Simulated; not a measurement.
Smallest direct gap on the k points sampled of CdSe2 (Pa-3, No. 205, 12 atoms in the cell; start mp-1095493) at several levels of theory

No measured value is used here.

| level (code) | value (eV) |
|---|---|
| LDA | (withheld) |
| PBEsol | 0.75 |
| PBEsol+SOC | 0.74 |
| r²SCAN | 1.25 |
| r²SCAN+SOC | 1.24 |
| dielectric-dependent PBEsol hybrid | 1.21 |
| HSE06 | (withheld) |
| HSE06+SOC | 1.71 |
| PBE0 | (withheld) |

Question: Fill in the missing entries.

Answer: 
- LDA, value (eV): 0.67
- HSE06, value (eV): 1.73
- PBE0, value (eV): 2.38

At these levels the smallest gap is indirect and lower: LDA 0.48, PBEsol 0.56, PBEsol+SOC 0.55, r²SCAN 1.03, r²SCAN+SOC 1.01, dielectric-dependent PBEsol hybrid 1.01, HSE06 1.50, HSE06+SOC 1.48, PBE0 2.14 eV. Computed values are for a static lattice. Spin–orbit coupling is included only where a level's name says +SOC; with heavier elements it mostly lowers gaps and can invert bands.  The dielectric-dependent PBEsol hybrid took an exact-exchange fraction of 0.081 (1/ε∞ as computed). Values are at the PBEsol cell. Cutoffs and k meshes differ between the levels. The program's density-functional and Hartree–Fock values are scalar-relativistic unless marked +SOC, with PAW data made under PBE.

A start named mp-… is a Materials Project structure, which need not be a measured phase.
